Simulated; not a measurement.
Starting geometry of a relaxation of a model of amorphous Al₁₂N₁₂Te₃₆, as a machine-learned potential (CHGNet) left it. It is a model cell: composition and starting density were chosen by hand, and all elements were melted together.

```
CELL_PARAMETERS angstrom
     11.88527     0.00000     0.00000
      0.00000    11.88527     0.00000
      0.00000     0.00000    11.88527
ATOMIC_POSITIONS crystal
  Al 0.33790 0.86698 0.02688
  Al 0.28158 0.09594 0.89199
  Al 0.97264 0.20432 0.57460
  Al 0.71885 0.21499 0.45696
  Al 0.61628 0.18177 0.19426
  Al 0.68097 0.45126 0.12748
  Al 0.01963 0.04309 0.81302
  Al 0.13577 0.21320 0.01908
  Al 0.51943 0.06486 0.97379
  Al 0.32857 0.09576 0.15093
  Al 0.84692 0.08630 0.33747
  Al 0.44759 0.22569 0.75564
  N  0.48497 0.12863 0.12044
  N  0.70470 0.15031 0.31132
  N  0.12704 0.07401 0.92834
  N  0.60636 0.31193 0.11319
  N  0.86900 0.16354 0.47151
  N  0.39267 0.98284 0.92052
  N  0.05299 0.11861 0.68133
  N  0.29362 0.19214 0.02393
  N  0.50551 0.20454 0.90111
  N  0.11989 0.25812 0.54153
  N  0.25056 0.96543 0.11242
  N  0.29728 0.16895 0.75388
  Te 0.67089 0.53445 0.34070
  Te 0.82523 0.13111 0.88594
  Te 0.31131 0.61053 0.37619
  Te 0.90597 0.42328 0.08746
  Te 0.36464 0.79186 0.56438
  Te 0.56949 0.61480 0.00873
  Te 0.30639 0.43746 0.21975
  Te 0.03768 0.93619 0.38293
  Te 0.08690 0.95967 0.06575
  Te 0.75269 0.50436 0.91038
  Te 0.22609 0.67458 0.99203
  Te 0.08248 0.39747 0.91359
  Te 0.99186 0.49132 0.70209
  Te 0.96759 0.76523 0.96726
  Te 0.96419 0.67309 0.55149
  Te 0.81146 0.34610 0.65022
  Te 0.46394 0.91794 0.38231
  Te 0.35935 0.53494 0.85534
  Te 0.99173 0.20807 0.18830
  Te 0.80002 0.70546 0.21699
  Te 0.58568 0.11225 0.61353
  Te 0.04904 0.82724 0.75885
  Te 0.96558 0.50373 0.38927
  Te 0.43157 0.86166 0.78993
  Te 0.62119 0.75240 0.68002
  Te 0.47441 0.43140 0.67479
  Te 0.49499 0.79195 0.16880
  Te 0.79719 0.87053 0.38297
  Te 0.16658 0.35995 0.41172
  Te 0.74739 0.94540 0.70379
  Te 0.20788 0.12749 0.61465
  Te 0.54462 0.36479 0.44410
  Te 0.45268 0.28796 0.03781
  Te 0.71399 0.97235 0.01681
  Te 0.31473 0.10441 0.37040
  Te 0.13574 0.74448 0.28863
```

Level of theory: PBE-D3(BJ), scalar-relativistic without spin-orbit coupling, PAW (unnamed code default set, large-core Te) (plane waves to 420 eV). Sampling: one k-point at (1/4, 1/4, 1/4); Fermi-Dirac width 0.05 eV; no spin polarisation. The cell may change its volume and shape.

Bonds are counted up to Al-Al 2.66 Å, Al-N 2.36 Å, Al-Te 2.85 Å, N-N 1.70 Å, N-Te 2.38 Å, Te-Te 3.23 Å. Two cations that share two anions don't count as bonded, nor two that share one unless they lie closer than Al-Al 2.59 Å, Al-Te 2.77 Å, Te-Te 2.95 Å.

Q: What does the relaxation do?

A: The energy falls by 152 meV/atom in 60 steps, and the largest force component goes from 1.49 to 0.020 eV/Å. The run converged. The volume changes by -9.3 %, to 1522.2 Å³ (the energy change holds a step of up to some meV/atom where a fresh plane-wave basis is taken at the new cell). Stress components of up to 0.1 GPa stay. Mean coordination at one set of cut-offs (Al counts its N neighbours alone, though it also bonds to Te): Al 2.42 to 2.50, N 3.33 to 3.33, Te 2.69 to 2.94.

Q: Which 6 atoms move most, and how (Å, apart from the cell's own change and a common shift)?

A: 
```csv
atom,dx,dy,dz
Te53,0.21,0.53,1.66
Te26,0.02,1.66,0.42
Te34,-0.35,1.23,-0.64
Te43,1.17,0.06,0.56
Te54,0.99,-0.57,-0.60
Te47,-0.34,-1.05,0.62
```
